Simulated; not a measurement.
# NaCl: response to strain

Take NaCl in the rock salt structure (space group Fm-3m, No. 225; a = 5.696 Å) as the base. Axes: x, y, z lie along the cube axes.

Strains are applied to the cell and any free atomic positions relax; under biaxial strain the out-of-plane vector relaxes too.

The values are results of PBE, PAW, 420 eV (scalar-relativistic without spin-orbit coupling), not measurements.

Candidates:
(a) strain tensor (xx, yy, zz, yz, xz, xy) = (−0.50, −0.09, −0.04, +1.01, +0.12, +0.80) %
(b) biaxial strain −2.54 %, plane normal [001], relaxed out of plane
(c) isotropic strain +1.82 %
(d) biaxial strain −1.69 %, plane normal [111], relaxed out of plane
(e) biaxial strain +0.99 %, plane normal [001], relaxed out of plane

For the base:

- Band gap = 5.00 eV

### Question
Order them by band gap, highest first.

### Answer
(b) biaxial strain −2.54 %, plane normal [001], relaxed out of plane (5.12 eV), (d) biaxial strain −1.69 %, plane normal [111], relaxed out of plane (5.03 eV), (a) strain tensor (xx, yy, zz, yz, xz, xy) = (−0.50, −0.09, −0.04, +1.01, +0.12, +0.80) % (4.97 eV), (e) biaxial strain +0.99 %, plane normal [001], relaxed out of plane (4.94 eV), (c) isotropic strain +1.82 % (4.80 eV)

No phonon test of stability was made.
